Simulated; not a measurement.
```yaml
crystal:
  lattice:
    - [3.21619, 0.00000, 0.00000]
    - [0.00000, 4.54849, 0.00000]
    - [0.00000, 0.00000, 23.84847]
  atoms:
    - { symbol: B, position: [0.00000, 0.98684, 0.00104] }
    - { symbol: P, position: [0.50000, 0.23266, 0.00042] }
    - { symbol: B, position: [0.50000, 0.47828, 0.06794] }
    - { symbol: P, position: [0.00000, 0.72634, 0.06703] }
    - { symbol: B, position: [0.00000, 0.97903, 0.13457] }
    - { symbol: P, position: [0.50000, 0.22870, 0.13495] }
    - { symbol: B, position: [0.50000, 0.47792, 0.20220] }
    - { symbol: P, position: [0.00000, 0.72797, 0.20220] }
    - { symbol: B, position: [0.00000, 0.97903, 0.26983] }
    - { symbol: P, position: [0.50000, 0.22870, 0.26945] }
    - { symbol: B, position: [0.50000, 0.47828, 0.33646] }
    - { symbol: P, position: [0.00000, 0.72634, 0.33736] }
    - { symbol: B, position: [0.00000, 0.98684, 0.40336] }
    - { symbol: P, position: [0.50000, 0.23266, 0.40398] }
    - { symbol: Be, position: [0.50000, 0.50009, 0.47618] }
    - { symbol: S, position: [0.00000, 0.77331, 0.47505] }
    - { symbol: Be, position: [0.00000, 0.01476, 0.55074] }
    - { symbol: S, position: [0.50000, 0.28156, 0.55240] }
    - { symbol: Be, position: [0.50000, 0.51504, 0.62725] }
    - { symbol: S, position: [0.00000, 0.78208, 0.62657] }
    - { symbol: Be, position: [0.00000, 0.01490, 0.70220] }
    - { symbol: S, position: [0.50000, 0.28181, 0.70220] }
    - { symbol: Be, position: [0.50000, 0.51504, 0.77715] }
    - { symbol: S, position: [0.00000, 0.78208, 0.77782] }
    - { symbol: Be, position: [0.00000, 0.01476, 0.85366] }
    - { symbol: S, position: [0.50000, 0.28156, 0.85199] }
    - { symbol: Be, position: [0.50000, 0.50009, 0.92822] }
    - { symbol: S, position: [0.00000, 0.77331, 0.92935] }
```

Methods: PBE (plane waves to 420 eV, PAW); HSE06 (plane waves to 420 eV, PAW). Geometries and values that name no level are of the first. No spin–orbit coupling; PBE gaps are too small against experiment. Its k-point mesh 7×5×1, Fermi–Dirac width 0.01 eV. HSE06 ran on meshes of its own (5×4×1, 6×5×6); its edges and gaps are taken over the mesh and over extra points off it, mostly where PBE has its edges.

This cell holds two materials in layers. Name them, and give its gap and band alignment.

A (110) superlattice of 7 layers of BP and 7 of BeS (both in the zinc blende type), in-plane lattice that of BP; the cell holds B7P7Be7S7. Offsets are the edge of BeS less that of BP.
* **strain of bulk BeS held on this lattice, in plane and along the normal**: -6.72 %, then +4.16 %
* **PBE gap of the superlattice over the mesh and listed points off it**: 1.02 eV
* **HSE06 gap of the superlattice over the mesh and listed points off it**: 1.77 eV
* **valence offset, BeS less BP (PBE)**: -1.16 eV
* **conduction offset, BeS less BP (PBE)**: -0.57 eV
* **alignment (PBE)**: type II (staggered)
* **valence offset, BeS less BP (HSE06 edges on the PBE line-up)**: -1.37 eV
* **conduction offset, BeS less BP (HSE06 edges on the PBE line-up)**: -0.59 eV
* **alignment (HSE06 edges on the PBE line-up)**: type II (staggered)
* **valence offset with the HSE06 line-up**: -1.36 eV
* **conduction offset with the HSE06 line-up**: -0.58 eV
